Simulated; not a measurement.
A. SnO2 (P4_2/mnm) (masses: r2SCAN; dielectric response: LDA)
B. ZnO (P6_3mc) (masses: PBE with spin-orbit coupling; dielectric response: LDA)
C. RhAgO2 (R-3m) (masses: PBEsol; dielectric response: LDA)

Question: Order these by polar-phonon-limited electron mobility at 300 K, highest first (inputs computed with an electronic-structure code).

Answer: C (3300 cm²/(V·s)), B (1390 cm²/(V·s)), A (490 cm²/(V·s))

Mobilities by the iterated Boltzmann equation for weak coupling. Model: isotropic Fröhlich coupling of one parabolic band to one effective longitudinal optical (LO) phonon, from the dielectric constants and phonon modes at the zone centre, chosen so that α equals the sum over the polar modes. Acoustic, nonpolar, intervalley and impurity scattering are left out, and they lower the mobility further; with several valleys or bands the averaged mass is a rough stand-in. Semilocal functionals tend to overestimate ε∞, which makes α low and the mobility high.

Computed structure with no diffraction record at hand here (it may be known, metastable or hypothetical): RhAgO2 (R-3m).
